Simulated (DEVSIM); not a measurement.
Structure: Al/ZrO2/p-In0.53Ga0.47As capacitor, at 300 K.

Layer 1 from the left is ZrO2, thickness (nm) 6.00. Layer 2 from the left is In0.53Ga0.47As, thickness (nm) 2300, Na (cm⁻³) 5.9e16.

Metal gate on the left, work function 4.1 eV. Fixed charge at the semiconductor interface 5.7e12 cm⁻² (in units of +e); interface traps 1.3e12 cm⁻² eV⁻¹, uniform in energy, neutral level at 0.5 of the gap above the valence band.

Constants are typed, rounded textbook-type inputs, not results; the design itself was drawn at random and stands for no fabricated device. Values at 300 K.

ZrO2: gap (eV) 5.7, affinity (eV) 2.6, permittivity 25. In0.53Ga0.47As: gap (eV) 0.74, affinity (eV) 4.51, permittivity 13.9, Nc (cm⁻³) 2.1e17, Nv (cm⁻³) 7.7e18.

Model (solved in DEVSIM): 1D Poisson equation in equilibrium, Boltzmann statistics, complete ionisation; no quantum confinement or tunnelling. Metal contacts follow the ideal Schottky-Mott rule: no Fermi-level pinning, no interface dipoles.

Question: What does the simulation give for the flat-band voltage?

Answer: flat-band voltage -1.29 V.
